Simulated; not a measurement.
Step 2 of the relaxation of Hf on the W site in monolayer 1H WS2, charge 0: positions (Å) and forces (eV/Å). The numbers are results of PBE, PAW (plane waves to 420 eV), not measurements. 3×3×1 Γ-centred k-points, no spin polarisation. The relaxation began from host sites, with small random moves.

```
48
Lattice="12.7496 0.0000 0.0000 -6.3748 11.0415 0.0000 0.0000 0.0000 20.0000" Properties=species:S:1:pos:R:3:forces:R:3 pbc="T T T"
Hf    -0.0270     1.8708     9.9952    0.1710   -0.2152    0.0137
S      1.7055     0.8626    11.5324   -0.0915    0.0379    0.0909
S      1.7109     0.8589     8.4263   -0.1589    0.0264    0.1359
W     -1.6439     4.6629    10.0010    0.5676   -0.0445    0.0137
S     -0.0221     3.8241    11.5926    0.1365   -0.2671   -0.2162
S     -0.0171     3.8141     8.4249    0.0924   -0.1174    0.0560
W     -3.1889     7.3705    10.0026    0.2692    0.0360   -0.0325
S     -1.5946     6.4768    11.5782   -0.1439    0.0754   -0.0351
S     -1.5969     6.4764     8.4242   -0.1210    0.0581    0.0475
W     -4.7225    10.0516     9.9927   -0.0734    0.7149   -0.1015
S     -3.1478     9.1940    11.5846   -0.0432   -0.1883   -0.0561
S     -3.1408     9.1827     8.4099   -0.0902   -0.1315    0.0775
W      3.2877     1.8208     9.9877   -0.7300   -0.0169   -0.0645
S      4.8185     0.9056    11.5789    0.1522    0.0348   -0.0101
S      4.8352     0.8963     8.4033    0.0081    0.0955    0.0758
W      1.6270     4.6460    10.0048   -0.4250    0.1858   -0.0395
S      3.2046     3.6769    11.5594   -0.0729   -0.0596    0.1055
S      3.2010     3.6817     8.4329   -0.0490   -0.0089   -0.0758
W      0.0001     7.3825    10.0009    0.0058   -0.1143   -0.0232
S      1.5939     6.4709    11.5749    0.1018   -0.0020   -0.0181
S      1.5921     6.4660     8.4261    0.1157    0.0212    0.0611
W     -1.5750    10.1174     9.9976    0.0706   -0.0152   -0.0168
S      0.0053     9.2081    11.5837    0.0027   -0.0061   -0.0827
S      0.0037     9.2055     8.4143    0.0393   -0.0267    0.0738
W      6.3772     1.8450     9.9947    0.0436   -0.2859    0.0349
S      7.9356     0.9108    11.5801   -0.1243    0.0544   -0.0191
S      7.9394     0.9112     8.4131   -0.1319    0.0547    0.0347
W      4.7778     4.6019     9.9988    0.0725   -0.0026   -0.0258
S      6.3753     3.6810    11.5645    0.0248    0.0979    0.0630
S      6.3787     3.6849     8.4338   -0.0023    0.0939   -0.0897
W      3.1848     7.3625    10.0005   -0.0709    0.0781   -0.0587
S      4.7849     6.4477    11.5626    0.0118   -0.0249    0.1084
S      4.7874     6.4462     8.4360    0.0037    0.0158   -0.0473
W      1.5820    10.1273     9.9968   -0.0822   -0.1788    0.0243
S      3.1544     9.1857    11.5757    0.0231   -0.0941   -0.0047
S      3.1583     9.1872     8.4229   -0.0007   -0.1385    0.0095
W      9.4889     1.8296     9.9993    0.0513   -0.0661    0.0643
S     11.0191     0.8567    11.5749    0.3580    0.1211   -0.0236
S     11.0053     0.8601     8.4289    0.5121    0.0379   -0.0496
W      7.9784     4.6020    10.0003   -0.1506   -0.0332    0.0153
S      9.5536     3.6739    11.5646   -0.0386    0.0929    0.1401
S      9.5510     3.6755     8.4335   -0.0026    0.0901   -0.1104
W      6.3814     7.3793    10.0041   -0.1480   -0.0725   -0.0686
S      7.9704     6.4461    11.5674   -0.0204   -0.0163    0.1075
S      7.9678     6.4473     8.4362    0.0039   -0.0136   -0.0757
W      4.7346    10.0779    10.0015   -0.1979    0.1062   -0.0418
S      6.3731     9.2147    11.5593    0.0632   -0.0243    0.1269
S      6.3675     9.2041     8.4371    0.0684    0.0357   -0.0926
```

The cell's energy here lies 0.10 eV above the relaxed end, reached after 5 steps.
